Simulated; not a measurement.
**What uniaxial strain ε_xx = +1.50 % does to TiB2**

Consider TiB₂ (space group P6/mmm, No. 191; a = 3.032 Å, c = 3.224 Å; relaxed with 0.1 eV smearing). Axes: x lies along a and z along c of the hexagonal cell.

Perturbation: uniaxial strain ε_xx = +1.50 %, all other strain components held at zero, atoms relaxed at fixed cell.

Level of theory: PBE, PAW, 420 eV (without spin-orbit coupling). k-mesh 22×22×18 (Γ-centred); smearing 0.1 eV (Fermi–Dirac).

```tsv
quantity	base	changed	shift
volume per atom	8.56 Å³	8.69 Å³	+0.13 Å³
space group	P6/mmm (No. 191)	Cmmm (No. 65)	–
shortest interatomic distance	1.751 Å	1.753 Å	+0.0026 Å
energy relative to the base (free energy F)	0 meV/atom	+3.8 meV/atom	+3.8 meV/atom
band gap	zero	zero	–
stress (xx, yy, zz, yz, xz, xy; compression positive)	–	(-9.4, -0.9, -1.4, 0.0, 0.0, 0.0) GPa	–
```

Final structure:

```
TiB2
1.0
    3.07787     0.00000     0.00000
   -1.53893     2.62612     0.00000
    0.00000     0.00000     3.22383
Ti B
1 2
Direct
  0.00000   0.00000   0.00000
  0.66691   0.33383   0.50000
  0.33309   0.66617   0.50000
```

Cost of the whole job for the changed cell (relaxation, final SCF and bands): around 30 core-seconds (rough).

Whether these cells are dynamically stable was not tested. All final runs are without spin polarisation.
